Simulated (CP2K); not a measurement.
CP2K is run on SiO2 (P6_422, 9 atoms in the cell), and the run fails. The aim is a self-consistent single point with DFT LDA (Pade form), GPW, DZVP-MOLOPT-SR-GTH basis, GTH-PADE potentials (GTH_POTENTIALS).

Input as run:

```
&GLOBAL
  PROJECT scf
  RUN_TYPE ENERGY_FORCE
  PRINT_LEVEL MEDIUM
&END GLOBAL
&FORCE_EVAL
  METHOD Quickstep
  STRESS_TENSOR ANALYTICAL
  &DFT
    BASIS_SET_FILE_NAME BASIS_MOLOPT
    POTENTIAL_FILE_NAME GTH_POTENTIALS
    &QS
      METHOD GPW
      EPS_DEFAULT 1E-10
    &END QS
    &MGRID
      CUTOFF 450
      REL_CUTOFF 60
      NGRIDS 4
    &END MGRID
    &SCF
      SCF_GUESS ATOMIC
      EPS_SCF 1E-6
      MAX_SCF 100
      ADDED_MOS 9
      &DIAGONALIZATION
        ALGORITHM STANDARD
      &END DIAGONALIZATION
      &MIXING
        METHOD BROYDEN_MIXING
        ALPHA 0.4
        NBUFFER 8
        BETA 1
      &END MIXING
      &SMEAR ON
        METHOD GAUSSIAN
        SIGMA [eV] 0.01
      &END SMEAR
    &END SCF
    &KPOINTS
      SCHEME MONKHORST-PACK 8 8 6
      GAMMA_CENTERED T
    &END KPOINTS
    &XC
      &XC_FUNCTIONAL PADE
      &END XC_FUNCTIONAL
    &END XC
    &PRINT
      &MO
        EIGENVALUES T
        OCCUPATION_NUMBERS T
        NDIGITS 8
        FILENAME mo
        &EACH
          QS_SCF 0
        &END EACH
        ADD_LAST NUMERIC
      &END MO
      &MULLIKEN ON
      &END MULLIKEN
    &END PRINT
  &END DFT
  &SUBSYS
    &CELL
      A 9.34209200 0.00000000 0.00000000
      B -4.67104600 8.09048800 0.00000000
      C 0.00000000 0.00000000 10.22973900
      PERIODIC XYZ
    &END CELL
    &COORD
      SCALED
      Si       0.00000000     0.50000000     0.33333300
      Si       0.50000000     0.00000000     0.00000000
      Si       0.50000000     0.50000000     0.66666700
      O        0.58279000     0.79139500     0.83333300
      O        0.79139500     0.58279000     0.50000000
      O        0.20860500     0.79139500     0.16666700
      O        0.41721000     0.20860500     0.83333300
      O        0.20860500     0.41721000     0.50000000
      O        0.79139500     0.20860500     0.16666700
    &END COORD
    &KIND Si
      BASIS_SET DZVP-MOLOPT-SR-GTH-q4
      POTENTIAL GTH-PADE-q4
    &END KIND
    &KIND O
      BASIS_SET DZVP-MOLOPT-SR-GTH-q6
      POTENTIAL GTH-PADE-q6
    &END KIND
  &END SUBSYS
  &PRINT
    &FORCES ON
    &END FORCES
    &STRESS_TENSOR ON
    &END STRESS_TENSOR
  &END PRINT
&END FORCE_EVAL
```

Output (repeated stretches shortened):

```
 SCF WAVEFUNCTION OPTIMIZATION

  Step     Update method      Time    Convergence         Total energy    Change
     1 NoMix/Diag. 0.40E+00      -     0.59806219      -105.8573701819 -1.06E+02
     2 Broy./Diag. 0.40E+00      -     0.56735662      -100.5745360346  5.28E+00
     3 Broy./Diag. 0.40E+00      -     0.51451376      -109.9516338858 -9.38E+00
     4 Broy./Diag. 0.40E+00      -     0.37709492      -108.8420410763  1.11E+00
     5 Broy./Diag. 0.40E+00      -     0.53536961      -108.1821327287  6.60E-01
     6 Broy./Diag. 0.40E+00      -     0.36848262      -107.1790646462  1.00E+00
   [... 90 lines left out ...]
    97 Broy./Diag. 0.40E+00      -     0.44391125      -106.5577053914  3.48E-02
    98 Broy./Diag. 0.40E+00      -     0.85293234      -106.5278990300  2.98E-02
    99 Broy./Diag. 0.40E+00      -     0.93918858      -106.4926691174  3.52E-02
   100 Broy./Diag. 0.40E+00      -     0.78886905      -106.5574044144 -6.47E-02
  Leaving inner SCF loop after reaching   100 steps.

  Overlap energy of the core charge distribution:               0.00000000000000
  Self energy of the core charge distribution:               -276.84563305347939
  Core Hamiltonian energy:                                     72.80433524565271
   [... lines left out ...]
  Fermi energy:                                                -0.20104481399340
  Total energy:                                              -106.55740441442362
   [... lines left out ...]
 * [ABORT]                                                                     *
 *  \___/     SCF run NOT converged. To continue the calculation regardless,   *
 *    |             please set the keyword IGNORE_CONVERGENCE_FAILURE.         *
 *  O/|                                                                        *
 * /| |                                                                        *
 * / \                                                            qs_scf.F:702 *
 *******************************************************************************

 ===== Routine Calling Stack =====

            4 scf_env_do_scf
            3 qs_energies
            2 qs_forces
            1 CP2K
Abort(1) on node 0 (rank 0 in comm 0): application called MPI_Abort(MPI_COMM_WORLD, 1) - process 0
```

### Question
Diagnose the run.

### Answer
The fault is this: cell typed in bohr and read as Angstrom. 1 bohr is 0.529 Å, so a mix-up scales every length by 1.89 or 0.529 and the volume by 6.75 or 0.148. To fix it, give the lengths in the unit that the key or card expects. The run ended unconverged after 100 iterations.

An input that runs soundly differs in these lines (not the only fix; some lines may just follow from the change or write a value another way):
```diff
-      A 9.34209200 0.00000000 0.00000000
-      B -4.67104600 8.09048800 0.00000000
-      C 0.00000000 0.00000000 10.22973900
+      A 4.94362200 0.00000000 0.00000000
+      B -2.47181100 4.28130200 0.00000000
+      C 0.00000000 0.00000000 5.41334500
```

With that input, the run converged in 14 iterations: free energy E − TS -2952.6086 eV; top of the valence band (on the code's own zero) 1.14 eV; gap on the k-point mesh 7.56 eV; pressure 11.87 GPa; largest force (vector length) 0.675 eV/Å (DFT LDA (Pade form), GPW, DZVP-MOLOPT-SR-GTH basis, GTH-PADE potentials (GTH_POTENTIALS)).

On the sound input: the starting cell comes from a database of computed structures (which also holds hypothetical and non-ambient phases and stackings), without a prior relaxation at this level. Its lattice was rescaled by a random factor within 2.5 % of one. Values carry the incompleteness of an atom-centred basis: the gap is too wide for LDA, as the short-range basis describes the diffuse states at the conduction-band edge poorly. With a pressure of about 12 GPa the cell is away from its equilibrium volume at this level.
